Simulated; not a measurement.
## OH on the 1x1 (101) surface of anatase TiO2 (cut with top plane O), one in a 2x1 cell, started at the site 'bridge O-O (span 2.8 Å)'

Level of theory: PBE (plane waves to 420 eV, PAW).

Slab: 38 atoms, 9.4 Å thick at the start under the adsorbate (thin: gaps and levels are the slab's own); k 3x4x1, smearing 0.01 eV, dipole-corrected; 14 atoms held, the rest relaxed; no symmetry held; spin-polarised, ending with about 1.0 μB a cell; orders that need a larger cell were not tried, no spin-orbit, no U, no dispersion correction. At the end it is bonded to Ti. In PBE this state lies 0.06 eV over the lowest of the starts that converged ('top O #2').

```yaml
adsorption energy against H2O(g) − ½ H2(g): 227 kJ/mol
gap_of_the_slab_on_its_k_mesh: 0.80 eV
highest_filled_level_below_the_top_vacuum_level: 7.14 eV
change_of_the_step_from_the_bottom_to_the_top_vacuum_level_against_the_clean_slab: -0.33 eV
energy_released_by_relaxation: 1.11 eV
height of the binding atom over the mean of the host atoms within 0.3 Å of the top one: 1.247 Å
magnetic_moment_of_the_cell: 1.00 μB
nearest_host_atoms_of_the_binding_atom: Ti at 2.07 Å, O at 2.16 Å, O at 2.74 Å
largest_move_of_a_host_atom: 0.14 Å
note: in the relaxation the adsorbate left its starting site by 1.0 Å
cost: around 50 core-minutes (rough)
```

A negative adsorption energy means that the adsorbate is more stable on the surface than in its reference.
